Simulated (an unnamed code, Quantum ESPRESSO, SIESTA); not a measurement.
## Code comparison for NaAsF₆ (P1, 8 atoms in the cell)

Self-consistent single point, at a second geometry (atoms moved at random). First geometry:

```yaml
crystal:
  lattice:
    - [0.00000, 3.96592, 3.96592]
    - [3.96592, 0.00000, 3.96592]
    - [3.96592, 3.96592, 0.00000]
  atoms:
    - { symbol: Na, position: [0.50000, 0.50000, 0.50000] }
    - { symbol: As, position: [0.00000, 0.00000, 0.00000] }
    - { symbol: F, position: [0.78163, 0.78163, 0.21837] }
    - { symbol: F, position: [0.21837, 0.21837, 0.78163] }
    - { symbol: F, position: [0.21837, 0.78163, 0.78163] }
    - { symbol: F, position: [0.78163, 0.21837, 0.21837] }
    - { symbol: F, position: [0.78163, 0.21837, 0.78163] }
    - { symbol: F, position: [0.21837, 0.78163, 0.21837] }
```

Second geometry:
```yaml
crystal:
  lattice:
    - [0.00000, 3.96592, 3.96592]
    - [3.96592, 0.00000, 3.96592]
    - [3.96592, 3.96592, 0.00000]
  atoms:
    - { symbol: Na, position: [0.49766, 0.50253, 0.49487] }
    - { symbol: As, position: [0.01436, 0.98460, 0.00266] }
    - { symbol: F, position: [0.77916, 0.76712, 0.22660] }
    - { symbol: F, position: [0.23307, 0.21408, 0.77490] }
    - { symbol: F, position: [0.21616, 0.78417, 0.77850] }
    - { symbol: F, position: [0.76692, 0.22545, 0.21470] }
    - { symbol: F, position: [0.78325, 0.22137, 0.78341] }
    - { symbol: F, position: [0.20943, 0.80068, 0.22435] }
```

Shared settings, as the unnamed code writes them: kpoints.mp_grid.grid = 4 4 4; scf.occupations.method = fixed. Potentials and cutoffs stand in the table.

| code | model | ΔF from the first geometry (meV/atom) | pressure (GPa) | largest force (eV/Å) | gap on the mesh (eV) | cutoff |
|---|---|---|---|---|---|---|
| unnamed code | PBEsol, default PAW files made with PBE | 36.2 | 0.92 | 4.680 | 4.991 | default |
| Quantum ESPRESSO | PBEsol, GBRV 1.5 ultrasoft (PBESOL) pseudopotentials | 31.5 | 4.25 | 5.234 | 4.900 | 40 Ry |
| SIESTA | GGA PBEsol, numerical atomic orbitals TZP, PseudoDojo PBEsol standard norm-conserving potentials (rewritten from UPF to PSML) | 22.9 | 5.54 | – | 4.492 | grid 300 Ry |

Size of the force on each atom (eV/Å): Sizes of forces hide their directions.

```json
[
 {"code": "unnamed code", "Na1": "0.300", "As2": "4.680", "F3": "1.248", "F4": "0.717", "F5": "1.224", "F6": "0.925", "F7": "0.641", "F8": "1.967"},
 {"code": "Quantum ESPRESSO", "Na1": "0.299", "As2": "5.234", "F3": "0.806", "F4": "0.210", "F5": "2.094", "F6": "0.522", "F7": "0.313", "F8": "3.011"}
]
```

A dash marks a value that a program does not give, or that is left out as unsure.

Gaps are read on the mesh.

The spread over the programs that give each value: ΔF from the first geometry within 13.3 meV/atom; pressure within 4.62 GPa; largest force within 0.554 eV/Å; gap on the mesh within 0.499 eV.

SIESTA uses small atom-centred bases, whose incompleteness enters pressures, forces and empty levels differently from a plane-wave cutoff. The unnamed code's pressure is given at a fixed set of plane waves, as the other plane-wave codes print theirs; with its correction for the finite basis it is 1.57 GPa (the shift of 0.65 GPa shows how far the cutoff is from converged). In the gap, SIESTA (by 0.454) lies more than 0.12 eV from the median of the plane-wave programs.

The starting cell comes from a database of computed structures (which also holds hypothetical and non-ambient phases and stackings), without a prior relaxation at this level. Its lattice was rescaled by a random factor within 2.5 % of one. For this run, on top of that: atoms moved at random.

Left out of this page: CP2K (unsound by tests on forces, stress, charge or solver warnings).

Keys are those of the unnamed code.
